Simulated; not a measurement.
A bare TaN wire along [100], square section, 32 atoms a period, stretched and compressed along its axis from its relaxed period of 4.191 Å, atoms relaxed at each length.

The numbers are results of PBE (plane waves to 420 eV, PAW), not measurements. Mesh 1×1×14. No spin polarisation, so a magnetic state wasn't tested. It repeats along c; a and b span vacuum. An idealised model, cut from the rock-salt phase of TaN, which is metastable in bulk (the stable form is hexagonal). Only distortions within the start's symmetry and period were free. Values not marked SOC lack spin–orbit coupling. Buckling under compression is shut out by symmetry and the short period. Energies are free energies at a Fermi–Dirac width of 0.05 eV, from the unstrained cell.

| strain (%) | energy (meV a period) | axial force (nN) |
|---|---|---|
| -3.0 | +705 | -18.39 |
| -1.5 | [?] | [?] |
| 0.0 | 0 | +0.01 |
| +1.5 | +163 | +8.02 |
| +3.0 | [?] | [?] |
| +6.0 | +2108 | +25.04 |

Question: Complete the blanks.

Answer: 
- -1.5, energy (meV a period): +173
- -1.5, axial force (nN): -8.90
- +3.0, energy (meV a period): +590
- +3.0, axial force (nN): +13.40
